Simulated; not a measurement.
## A computed series for Li2Se: response to strain

The reference is Li₂Se in the anti-fluorite structure (space group Fm-3m, No. 225; a = 5.945 Å). Axes: x, y, z lie along the cube axes.

Strains are applied to the cell, with the other cell strains held at zero, and any free atomic positions relax.

Method: PBEsol (PAW; 420 eV plane waves; no spin-orbit coupling).

Notes on the quantities. pressure: mean of the normal stresses, compression positive.

```csv
change,electron mass,pressure,gap character
base,"0.61 mₑ along k, 0.31 mₑ across (at X)",0.00 GPa,–
uniaxial strain ε_zz = −2.50 %,___,___,"indirect, Γ → M"
uniaxial strain ε_zz = −2.00 %,"0.59 mₑ along k, 0.31 mₑ across (at X)",0.74 GPa,"indirect, Γ → M"
uniaxial strain ε_zz = −1.50 %,"0.59 mₑ along k, 0.31 mₑ across (at X)",0.55 GPa,"indirect, Γ → M"
uniaxial strain ε_zz = −1.00 %,"0.60 mₑ along k, 0.31 mₑ across (at X)",0.36 GPa,"indirect, Γ → M"
uniaxial strain ε_zz = −0.50 %,"0.61 mₑ along k, 0.31 mₑ across (at X)",0.18 GPa,"indirect, Γ → M"
uniaxial strain ε_zz = +0.50 %,"0.61 mₑ along k, 0.31 mₑ across (at X)",-0.17 GPa,"indirect, Γ → X"
uniaxial strain ε_zz = +1.50 %,"0.61 mₑ along k, 0.31 mₑ across (at X)",-0.50 GPa,"indirect, Γ → X"
uniaxial strain ε_zz = +2.00 %,"0.61 mₑ along k, 0.31 mₑ across (at X)",-0.67 GPa,"indirect, Γ → X"
uniaxial strain ε_zz = +3.00 %,"0.61 mₑ along k, 0.32 mₑ across (at X)",-0.98 GPa,"indirect, Γ → X"
```

Fill in the withheld entries from the trend.


- uniaxial strain ε_zz = −2.50 %, electron mass: 0.58 mₑ along k, 0.31 mₑ across (at X)
- uniaxial strain ε_zz = −2.50 %, pressure: 0.93 GPa

Effective masses come from finite differences of ±0.01 Å⁻¹. Along k means along the line from Γ to the band edge. Whether these cells are dynamically stable was not tested. Labels in the gap column are those of the standard path for the cell's own space group. The masses are taken at the conduction-band edge and keep the cubic label X: the tetragonal M is the cubic X point along z, and the tetragonal X is the cubic X point along x or y.
